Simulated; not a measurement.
Consider the reaction energy. Reaction: HC6 (P31m) + 10 C (graphite) → HC16 (Cm). A negative value means that the right-hand side lies lower.

HC16 (Cm), 17 atoms in the cell; this is a structure built by hand that this text hasn't matched to a measured one, k-point mesh 8×8×5 on the run's own vectors.
```
CELL_PARAMETERS angstrom
     -4.28312     2.47252    -0.00356
     -4.28312    -2.47252    -0.00356
     -1.42135     0.00000     6.90232
ATOMIC_POSITIONS crystal
  C  0.99016 0.99016 0.01154
  C  0.15343 0.15343 0.05201
  C  0.91596 0.91596 0.53359
  C  0.08293 0.08293 0.53315
  C  0.99018 0.50004 0.01128
  C  0.15818 0.66118 0.01113
  C  0.91592 0.41667 0.53378
  C  0.08277 0.58293 0.53369
  C  0.50004 0.99018 0.01128
  C  0.66118 0.15818 0.01113
  C  0.41667 0.91592 0.53378
  C  0.58293 0.08277 0.53369
  C  0.49249 0.49249 0.01716
  C  0.66116 0.66116 0.01105
  C  0.41643 0.41643 0.53243
  C  0.58293 0.58293 0.53361
  H  0.12659 0.12659 0.21611
```

HC6 (P31m), 7 atoms in the cell; this is a structure built by hand that this text hasn't matched to a measured one, k-point mesh 8×12×12 on the run's own vectors.
```yaml
crystal:
  lattice:
    - [0.00000, 0.00000, 3.53707]
    - [4.29882, 0.00000, 0.00000]
    - [-2.14941, 3.72289, 0.00000]
  atoms:
    - { symbol: C, position: [0.03125, 0.66019, 0.00000] }
    - { symbol: C, position: [0.94406, 0.00000, 0.00000] }
    - { symbol: C, position: [0.03125, 0.00000, 0.66019] }
    - { symbol: C, position: [0.03892, 0.33333, 0.66667] }
    - { symbol: C, position: [0.03125, 0.33981, 0.33981] }
    - { symbol: C, position: [0.03892, 0.66667, 0.33333] }
    - { symbol: H, position: [0.62106, 0.00000, 0.00000] }
```

C (graphite, P6₃/mmc), 4 atoms in the cell, k-point mesh 18×18×6 on the run's own vectors. Conventional cell: a = b = 2.465 Å, c = 6.728 Å, α = β = 90.00°, γ = 120.00°.

All numbers come from an electronic-structure code, plane waves with PAW, the program's default PAW set, cutoff 420 eV, 500 eV for r2SCAN. The structures are at rest with PBE+D3(BJ); other levels are single points on them. Neutral cells. No starting magnetic moments were set, though both hydrogen-bearing cells have an odd number of electrons, so a lower magnetic state may have been missed, which could shift the reaction energy. Fermi-Dirac smearing of at most 0.05 eV in the solids, energies taken to zero width. The lattices are those relaxed with PBE+D3(BJ), so at other levels the solids can be strained, which adds to the spread. Larger cells are relaxed on a coarser mesh till forces fall under 0.03 eV/Å, which some starts already meet. A dispersion term (D3(BJ), or D4 for r2SCAN) was computed beside these levels and is taken off wherever the name lacks it. Static lattices, no vibrational contributions. No structure search was made; lower ones may exist.

Task: Predict the value from r2SCAN.

Result: -0.07 eV, for HC6 (P31m) + 10 C (graphite) → HC16 (Cm).

Task: How does the value move with the functional?

Result: 
```
Method      value (eV)  less r2SCAN
----------  ----------  -----------
PBE+D3(BJ)       -0.07         0.00
r2SCAN+D4        -0.06         0.01
```

The levels shown span only 0.01 eV, too little to tell them apart.
